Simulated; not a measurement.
## A computed series for hypothetical Pm-3n ZnO: pressure series

Start from ZnO (space group Pm-3n, No. 223; a hypothetical phase, not in the database extracts checked).

ZnO is taken in the cubic space group Pm-3n (No. 223), Pearson symbol cP12. Conventional cell: a = b = c = 5.6566 Å, α = β = γ = 90.00°. Zn on 6c is coordinated by 4 O at 2.000 Å. O on 6d is surrounded by 4 Zn at 2.000 Å. (Neighbours: up to the widest gap in distance over summed covalent radii, below 1.35, at either atom; cation-cation and far metal-metal contacts left out.)

Cell and atoms are relaxed at each pressure.

The values are results of PBE/PAW, spin-orbit coupling left out, not measurements.

```
variant           band gap  volume per atom
----------------  --------  ---------------
base               1.05 eV         15.08 Å³
pressure −2 GPa    1.04 eV         15.39 Å³
pressure −1 GPa    1.05 eV         15.23 Å³
pressure 0.3 GPa   1.06 eV         15.04 Å³
pressure 0.7 GPa   1.06 eV         14.99 Å³
pressure 1.5 GPa   1.06 eV         14.88 Å³
pressure 3 GPa     1.07 eV         14.68 Å³
pressure 5 GPa     1.09 eV         14.44 Å³
pressure 7.5 GPa       [?]              [?]
pressure 10 GPa    1.11 eV         13.92 Å³
```

**Question.** What belongs in the blanks?

**Answer.** 
- pressure 7.5 GPa, band gap: 1.10 eV
- pressure 7.5 GPa, volume per atom: 14.17 Å³

Load acts through the strain it causes; cell and atoms are relaxed under it. Stability against distortions was not tested. No other phases were tried under pressure.
